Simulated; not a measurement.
## PbTe: biaxial strain −2.50 %, plane normal [111], relaxed out of plane

Base system: PbTe in the rock salt structure (space group Fm-3m, No. 225; a = 6.569 Å). Axes: x, y, z lie along the cube axes.

Perturbation: biaxial strain −2.50 %, plane normal [111], relaxed out of plane (Cartesian); in-plane vectors clamped, the third vector and the atoms free.

Calculations: plane-wave PAW DFT at the PBE level (unnamed code 420 eV), scalar-relativistic without spin-orbit coupling. Settings: 9×9×9 k-points, 0.05 eV Fermi–Dirac smearing.

| quantity | base | changed | shift |
|---|---|---|---|
| space group | Fm-3m (No. 225) | R-3m (No. 166) | – |
| energy relative to the base (free energy F) | 0 meV/atom | +8.2 meV/atom | +8.2 meV/atom |
| pressure (mean of the normal stresses, compression positive) | -0.1 kbar | 10.1 kbar | +10.2 kbar |
| band gap | 0.83 eV | 0.42 eV | -0.404 eV |
| gap character | – | indirect, T → L | – |
| smallest direct gap | 0.83 eV | 0.70 eV | -0.13 eV |
| hole mass | 0.49 mₑ along k, 0.092 mₑ across (at L) | 0.34 mₑ along k, 0.082 mₑ across (at L) | – |
| out-of-plane strain | – | +2.54 % | – |
| ratio −ε⊥/ε∥ | – | 1.02 | – |
| mean in-plane stress (compression positive) | – | +1.5 GPa | – |

Spin-orbit coupling, missing from the scalar runs, can matter with Pb and Te. Effective masses come from finite differences of ±0.01 Å⁻¹. Along k means along the line from Γ to the band edge. No phonon test of stability was made. k-point labels follow each cell's own Brillouin zone.
